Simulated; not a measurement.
Base system: Cu3N (space group Pm-3m, No. 221; a = 3.827 Å). Axes: x, y, z lie along the cube axes.

All numbers come from PBE, without spin-orbit coupling.

Base values:

```
Property           Result
---------------  --------
Pressure         0.00 GPa
Volume per atom  14.01 Å³
```

It is then changed as follows: tensile biaxial strain of 1.20 % in the plane normal to [001], as in epitaxy on a mismatched substrate; the out-of-plane cell vector and the atoms relax.

**Question.** What happens to the pressure?

**Answer.** The pressure (mean of the normal stresses, compression positive) goes from zero to -2.00 GPa.

**Question.** Estimate the effect on the electron mass.

**Answer.** The electron mass hardly changes: at the M point with k in the strained plane, it goes from 2.4 to 2.2 mₑ out of plane and from 0.15 to 0.16 mₑ in plane. The strong anisotropy is there without strain.

**Question.** How does this affect the volume per atom?

**Answer.** The volume per atom goes up by 0.26 Å³ (14.01 Å³ → 14.27 Å³).

**Question.** What happens to the energy relative to the base?

**Answer.** The energy rises by 3.2 meV/atom.

The levels and masses belong to the bands next to the band gap. Masses are band curvatures over ±0.01 Å⁻¹ around the edge. Whether these cells are dynamically stable was not tested. All final runs are without spin polarisation.
